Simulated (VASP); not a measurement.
NbC: energy against volume

NbC (rock salt, Fm-3m, 11.001 Å³/atom and stress up to 0.13 GPa in the relaxed cell, cube axes along x, y and z) under an equal strain ε along all three axes. PBEsol in VASP (plane waves, PAW), 600 eV, 18×18×18 Γ-centred mesh, Methfessel-Paxton smearing 0.10 eV; ions are relaxed, or left where forces stay under 0.02 eV/Å, within the symmetry of each cell.

Here V stands for volume and E for E less E0.

```csv
volume (Å³/atom),E less E0 (meV/atom),pressure (GPa)
10.3545,42.51,21.90
10.5138,23.58,15.83
10.6747,10.36,10.15
10.8373,2.58,4.84
11.0015,0.00,-0.13
11.1673,2.37,-4.77
11.3348,9.46,-9.10
11.5040,21.05,-13.14
11.6749,36.91,-16.91
12.0216,?,?
```

Fit E of the 9 rows that show it with the third-order Birch-Murnaghan form, a cubic in V^(-2/3). With u = V^(-2/3) - 0.202, the rows have u = 0.008498, 0.006366, 0.004267, 0.002199, 0.000162, -0.001844, -0.003821, -0.005769, -0.007689. Least squares gives E = 0.014 - 163.96·u + 605189·u² + 306790·u³. Residuals (row less fit): -0.003, 0.005, 0.003, -0.003, -0.003, -0.002, 0.001, 0.008, -0.004; standard error 0.005 (degrees of freedom: 5). Its minimum lies at u = 0.000135, so V0 = (0.202135)^(-3/2) = 11.00. There d²E/du² = 1211000 and d³E/du³ = 1841000, so B0 = (4/9) × 11.00^(-7/3) × 1211000 × 0.160218 = 320 GPa (the last factor turns the table's units into GPa), and B0' = 4 + (2/3) × 0.202135 × (1841000)/1211000 = 4.2. B0' rests on the cubic coefficient alone and has a standard error well under 0.1 from these residuals.

Question: Estimate the missing E (V = 12.0216); what did the run itself give?

Answer: u = -0.011443, so E = 0.014 - 163.96 × (-0.011443) + 605189 × (-0.011443)² + 306790 × (-0.011443)³ = 80.675 meV/atom. The calculation gives 80.65 meV/atom, 0.025 meV/atom below the prediction (a tiny part of the range of E in the table). The row lies outside the fitted rows, so this is an extrapolation. The scatter of the fitted rows lies at the last printed digit.

In a metal these values are sensitive to mesh and smearing; energies are taken to zero smearing, stresses follow the free energy. The runs aren't spin-polarised. Other structures, which can take over under pressure, weren't tried. The same form fitted to the pressure column gives B0' = 4.2; series where the two differ by over 0.4 aren't shown. For NbC: the electron count is odd and the run is not spin-polarised, which forces a metal. Rows are the converged runs of the series near zero and its far end, less any whose ions stayed unrelaxed beside relaxed ones; series whose fitted rows scatter by over a few per cent of the range, as at a crossing or softening among them, aren't shown in this form.
